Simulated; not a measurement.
Start from Mo in the bcc (W type) structure (space group Im-3m, No. 229; relaxed with 0.1 eV smearing).

```
Mo
1.0
   -1.58059     1.58059     1.58059
    1.58059    -1.58059     1.58059
    1.58059     1.58059    -1.58059
Mo
1
Cartesian
  0.00000   0.00000   0.00000
```

Cartesian axes are those of the cell as printed.

Level of theory: PBE/PAW, no SOC, earlier PAW set.

Base values:

- Pressure: 0.0 GPa
- Shortest interatomic distance: 2.738 Å

It is then changed as follows: the symmetric strain tensor [-0.0050 0.0086 -0.0112; 0.0086 -0.0035 -0.0013; -0.0112 -0.0013 0.0015], atoms relaxed at fixed cell.

### Question
How does this affect the pressure?

### Answer
The pressure (mean of the normal stresses, compression positive) goes from zero to 2.0 GPa.

### Question
What happens to the energy relative to the base?

### Answer
The energy increases by 5.1 meV/atom.

### Question
Estimate the effect on the shortest interatomic distance.

### Answer
The shortest interatomic distance shrinks by 0.0403 Å (2.738 Å → 2.697 Å).

Stability against distortions was not tested. All final runs are without spin polarisation.
